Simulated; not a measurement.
(GaN)5/(TiC)15 rock salt (001) superlattice on TiC (GaN held in this type, which need not be the stable form)

A (001) superlattice of 5 layers of GaN and 15 of TiC (both in the rock salt type), in-plane lattice that of TiC; the cell holds Ga5N5Ti15C15 (GaN held in this type, which need not be the stable form). TiC is a metal, and barriers are from its Fermi level to the edges of the other layer.

Method: PBE (plane waves to 420 eV, PAW). Spin–orbit coupling is left out; the runs are not spin-polarised. Its k-point mesh 12×12×1, Fermi–Dirac width 0.05 eV.

The period comes out as 43.12 Å and the in-plane lattice vector is 3.064 Å. The strain of bulk GaN held on this lattice, in plane and along the normal comes out as +1.52 %, then -1.44 % and the hole barrier (PBE) comes out as 0.22 eV. The electron barrier (PBE) is -0.09 eV.

```xyz
40
Lattice="3.0641 0.0000 0.0000 0.0000 3.0641 0.0000 0.0000 0.0000 43.1196" Properties=species:S:1:pos:R:3 pbc="T T T"
Ga     0.0000     0.0000     0.0021
N      1.5320     1.5320     0.0335
Ga     1.5320     1.5320     2.1184
N      0.0000     0.0000     2.1171
Ga     0.0000     0.0000     4.2227
N      1.5320     1.5320     4.2227
Ga     1.5320     1.5320     6.3270
N      0.0000     0.0000     6.3283
Ga     0.0000     0.0000     8.4432
N      1.5320     1.5320     8.4119
Ti     1.5320     1.5320    10.6153
C      0.0000     0.0000    10.6081
Ti     0.0000     0.0000    12.7894
C      1.5320     1.5320    12.7734
Ti     1.5320     1.5320    14.9556
C      0.0000     0.0000    14.9458
Ti     0.0000     0.0000    17.1215
C      1.5320     1.5320    17.1151
Ti     1.5320     1.5320    19.2871
C      0.0000     0.0000    19.2826
Ti     0.0000     0.0000    21.4518
C      1.5320     1.5320    21.4493
Ti     1.5320     1.5320    23.6172
C      0.0000     0.0000    23.6160
Ti     0.0000     0.0000    25.7825
C      1.5320     1.5320    25.7825
Ti     1.5320     1.5320    27.9477
C      0.0000     0.0000    27.9490
Ti     0.0000     0.0000    30.1132
C      1.5320     1.5320    30.1156
Ti     1.5320     1.5320    32.2779
C      0.0000     0.0000    32.2824
Ti     0.0000     0.0000    34.4435
C      1.5320     1.5320    34.4499
Ti     1.5320     1.5320    36.6094
C      0.0000     0.0000    36.6191
Ti     0.0000     0.0000    38.7756
C      1.5320     1.5320    38.7916
Ti     1.5320     1.5320    40.9497
C      0.0000     0.0000    40.9568
```
